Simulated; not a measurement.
Start of a relaxation of (CdO)16/(YN)2 rock salt (110) superlattice on YN:

```yaml
crystal:
  lattice:
    - [3.46918, 0.00000, 0.00000]
    - [0.00000, 4.90586, 0.00000]
    - [0.00000, 0.00000, 29.97341]
  atoms:
    - { symbol: Cd, position: [0.00000, 0.00000, 0.00000] }
    - { symbol: O, position: [0.00000, 0.50000, 0.00000] }
    - { symbol: Cd, position: [0.50000, 0.50000, 0.05527] }
    - { symbol: O, position: [0.50000, 0.00000, 0.05527] }
    - { symbol: Cd, position: [0.00000, 0.00000, 0.11053] }
    - { symbol: O, position: [0.00000, 0.50000, 0.11053] }
    - { symbol: Cd, position: [0.50000, 0.50000, 0.16580] }
    - { symbol: O, position: [0.50000, 0.00000, 0.16580] }
    - { symbol: Cd, position: [0.00000, 0.00000, 0.22106] }
    - { symbol: O, position: [0.00000, 0.50000, 0.22106] }
    - { symbol: Cd, position: [0.50000, 0.50000, 0.27633] }
    - { symbol: O, position: [0.50000, 0.00000, 0.27633] }
    - { symbol: Cd, position: [0.00000, 0.00000, 0.33160] }
    - { symbol: O, position: [0.00000, 0.50000, 0.33160] }
    - { symbol: Cd, position: [0.50000, 0.50000, 0.38686] }
    - { symbol: O, position: [0.50000, 0.00000, 0.38686] }
    - { symbol: Cd, position: [0.00000, 0.00000, 0.44213] }
    - { symbol: O, position: [0.00000, 0.50000, 0.44213] }
    - { symbol: Cd, position: [0.50000, 0.50000, 0.49740] }
    - { symbol: O, position: [0.50000, 0.00000, 0.49740] }
    - { symbol: Cd, position: [0.00000, 0.00000, 0.55266] }
    - { symbol: O, position: [0.00000, 0.50000, 0.55266] }
    - { symbol: Cd, position: [0.50000, 0.50000, 0.60793] }
    - { symbol: O, position: [0.50000, 0.00000, 0.60793] }
    - { symbol: Cd, position: [0.00000, 0.00000, 0.66319] }
    - { symbol: O, position: [0.00000, 0.50000, 0.66319] }
    - { symbol: Cd, position: [0.50000, 0.50000, 0.71846] }
    - { symbol: O, position: [0.50000, 0.00000, 0.71846] }
    - { symbol: Cd, position: [0.00000, 0.00000, 0.77373] }
    - { symbol: O, position: [0.00000, 0.50000, 0.77373] }
    - { symbol: Cd, position: [0.50000, 0.50000, 0.82899] }
    - { symbol: O, position: [0.50000, 0.00000, 0.82899] }
    - { symbol: Y, position: [0.00000, 0.00000, 0.88556] }
    - { symbol: N, position: [0.00000, 0.50000, 0.88556] }
    - { symbol: Y, position: [0.50000, 0.50000, 0.94343] }
    - { symbol: N, position: [0.50000, 0.00000, 0.94343] }
```

Calculation: PBE (plane waves to 420 eV, PAW). Scalar-relativistic, without spin–orbit coupling. Its k-point mesh 9×6×1, Fermi–Dirac width 0.01 eV.

Held fixed: cell quantities a, b, angles; free forces relaxed under 0.02 eV/Å.

What does it relax into, and how much energy is released?

The energy falls by 0.316 eV, and the end has space group Pmmn, which the start had and the run cannot lower.

```yaml
crystal:
  lattice:
    - [3.46918, 0.00000, 0.00000]
    - [0.00000, 4.90586, 0.00000]
    - [0.00000, 0.00000, 29.64245]
  atoms:
    - { symbol: Cd, position: [0.00000, 0.00000, 0.99633] }
    - { symbol: O, position: [0.00000, 0.50000, 0.99823] }
    - { symbol: Cd, position: [0.50000, 0.50000, 0.05655] }
    - { symbol: O, position: [0.50000, 0.00000, 0.05361] }
    - { symbol: Cd, position: [0.00000, 0.00000, 0.10954] }
    - { symbol: O, position: [0.00000, 0.50000, 0.10978] }
    - { symbol: Cd, position: [0.50000, 0.50000, 0.16612] }
    - { symbol: O, position: [0.50000, 0.00000, 0.16479] }
    - { symbol: Cd, position: [0.00000, 0.00000, 0.22072] }
    - { symbol: O, position: [0.00000, 0.50000, 0.22058] }
    - { symbol: Cd, position: [0.50000, 0.50000, 0.27640] }
    - { symbol: O, position: [0.50000, 0.00000, 0.27580] }
    - { symbol: Cd, position: [0.00000, 0.00000, 0.33147] }
    - { symbol: O, position: [0.00000, 0.50000, 0.33140] }
    - { symbol: Cd, position: [0.50000, 0.50000, 0.38691] }
    - { symbol: O, position: [0.50000, 0.00000, 0.38672] }
    - { symbol: Cd, position: [0.00000, 0.00000, 0.44208] }
    - { symbol: O, position: [0.00000, 0.50000, 0.44227] }
    - { symbol: Cd, position: [0.50000, 0.50000, 0.49752] }
    - { symbol: O, position: [0.50000, 0.00000, 0.49759] }
    - { symbol: Cd, position: [0.00000, 0.00000, 0.55259] }
    - { symbol: O, position: [0.00000, 0.50000, 0.55319] }
    - { symbol: Cd, position: [0.50000, 0.50000, 0.60827] }
    - { symbol: O, position: [0.50000, 0.00000, 0.60841] }
    - { symbol: Cd, position: [0.00000, 0.00000, 0.66287] }
    - { symbol: O, position: [0.00000, 0.50000, 0.66420] }
    - { symbol: Cd, position: [0.50000, 0.50000, 0.71946] }
    - { symbol: O, position: [0.50000, 0.00000, 0.71921] }
    - { symbol: Cd, position: [0.00000, 0.00000, 0.77244] }
    - { symbol: O, position: [0.00000, 0.50000, 0.77538] }
    - { symbol: Cd, position: [0.50000, 0.50000, 0.83266] }
    - { symbol: O, position: [0.50000, 0.00000, 0.83076] }
    - { symbol: Y, position: [0.00000, 0.00000, 0.88471] }
    - { symbol: N, position: [0.00000, 0.50000, 0.89053] }
    - { symbol: Y, position: [0.50000, 0.50000, 0.94428] }
    - { symbol: N, position: [0.50000, 0.00000, 0.93847] }
```
